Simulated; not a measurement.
Structures of equal composition on the (000-1) surface of wurtzite AlN (N plane on top): 2x2 In adatom at H3; 2x2 In adatom at T4. The slabs share one bottom face, and each structure is named by its start. These are constructed structures in small cells; real faces may alloy, dewet or reconstruct in larger ones, and not all known structures of the face are among them. Slabs of about 13 Å with all that they carry, Fermi-Dirac smearing of 0.025 eV. Bottom of the slabs: H caps. Relaxed from the named starts with such symmetry as they have, on meshes of like density; energies extrapolated to zero smearing; no spin-orbit coupling, no U. Spin-polarised runs, if any, are marked in brackets, and their order is one that fits the cell; the others ran without spin. Where a second, spin-polarised start was run, the lower counts.

Host crystal: wurtzite AlN, with a band gap (PBE, scalar-relativistic without spin-orbit coupling).

Calculation: r2SCAN, at the PBE geometry (plane waves to 500 eV, PAW).

Task: Rank these by energy per 1x1 cell (lowest first), as r2SCAN, at the PBE geometry gives it.

Result: 2x2 In adatom at H3 (0.000 eV), 2x2 In adatom at T4 (0.214 eV)
